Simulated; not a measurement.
InAs (zinc blende), {110} plane, cut in the gap of 2.19 Å between AsIn and AsIn layers, slip along <001>. One fault in a tilted cell, atoms relaxed along the normal alone, height held. The relaxation kept the symmetry of its start, so a lower minimum of less symmetry isn't excluded. Γ-centred 4×6×2 mesh, Fermi-Dirac smearing of 0.05 eV. On the geometry relaxed with PBE (plane waves, PAW), PBE's highest fault energy of the shifts 1/6, 1/3, 1/2 and 2/3 is 1.57 J/m². Spin-orbit coupling is left out.

Problem. What does r2SCAN give on the same geometry, and which way does PBE differ? What does the single point cost against one with a GGA (PBEsol)?

Solution. 1.74 J/m²: PBE lies below it by 10 %. The others differ from it by -19 % (LDA), -16 % (PBEsol). A single point costs under twice PBEsol's. r2SCAN is a yardstick, not the exact value, and runs at PBE's lattice, where the bulk stands at -3.9 GPa in LDA, -2.4 GPa in PBEsol, -1.9 GPa in r2SCAN.
